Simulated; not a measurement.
## Al2CdS4, response to strain

Consider Al₂CdS₄ (space group I-4, No. 82).

```yaml
crystal:
  lattice:
    - [-2.76063, 2.76063, 5.07689]
    - [2.76063, -2.76063, 5.07689]
    - [2.76063, 2.76063, -5.07689]
  atoms:
    - { symbol: Al, position: [0.50000, 0.50000, 0.00000] }
    - { symbol: Al, position: [0.25000, 0.75000, 0.50000] }
    - { symbol: Cd, position: [0.00000, 0.00000, 0.00000] }
    - { symbol: S, position: [0.40417, 0.86393, 0.99603] }
    - { symbol: S, position: [0.86790, 0.40814, 0.00397] }
    - { symbol: S, position: [0.13607, 0.13210, 0.54024] }
    - { symbol: S, position: [0.59186, 0.59583, 0.45976] }
```

Strains are applied to the cell and any free atomic positions relax.

Calculations: unnamed code, PBEsol, PAW, cutoff 420 eV, without spin-orbit coupling.

Notes on the quantities. energy relative to the base: free energy F; pressure: mean of the normal stresses, compression positive.

| change | energy relative to the base | pressure | band gap | volume per atom | smallest direct gap |
|---|---|---|---|---|---|
| base | 0 meV/atom | 0.00 GPa | 2.82 eV | 22.11 Å³ | 2.87 eV |
| isotropic strain +0.75 % | +1.4 meV/atom | -0.87 GPa | 2.73 eV | 22.61 Å³ | 2.80 eV |
| isotropic strain +1.50 % | +5.5 meV/atom | -1.68 GPa | 2.63 eV | 23.12 Å³ | 2.71 eV |
| isotropic strain +2.25 % | +12 meV/atom | -2.41 GPa | 2.53 eV | 23.64 Å³ | 2.63 eV |
| isotropic strain +3.00 % | +21 meV/atom | -3.09 GPa | 2.42 eV | 24.16 Å³ | 2.55 eV |

Whether these cells are dynamically stable was not tested.
